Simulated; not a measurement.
**A computed series for Ag: response to strain**

The parent structure is Ag in the fcc (Cu type) structure (space group Fm-3m, No. 225; a = 4.148 Å; relaxed with 0.1 eV smearing). Axes: x, y, z lie along the cube axes.

Strains are applied to the cell and any free atomic positions relax; under biaxial strain the out-of-plane vector relaxes too.

Levels (PAW): PBE (420 eV, scalar-relativistic without spin-orbit coupling); PBEsol (420 eV, without spin-orbit coupling).

The base cell above is that of PBE; each level relaxes its own structures.

Notes on the quantities. energy relative to the base: free energy F.

| case | energy relative to the base, PBE | energy relative to the base, PBEsol |
|---|---|---|
| biaxial strain +2.01 %, plane normal [001], relaxed out of plane | +2.7 meV/atom | +3.4 meV/atom |
| biaxial strain +3.69 %, plane normal [110], relaxed out of plane | +20 meV/atom | +25 meV/atom |
| isotropic strain +1.24 % | +6.6 meV/atom | +8.1 meV/atom |
| uniaxial strain ε_xx = +0.99 % | +0.6 meV/atom | +0.7 meV/atom |
| uniaxial strain ε_yy = −0.86 % | +0.5 meV/atom | +0.6 meV/atom |

The two levels differ by at most about 5.0 meV/atom. They put the cases in the same order.

A biaxial case was relaxed in a doubled cell and then solved in the primitive one. Stability against distortions was not tested.
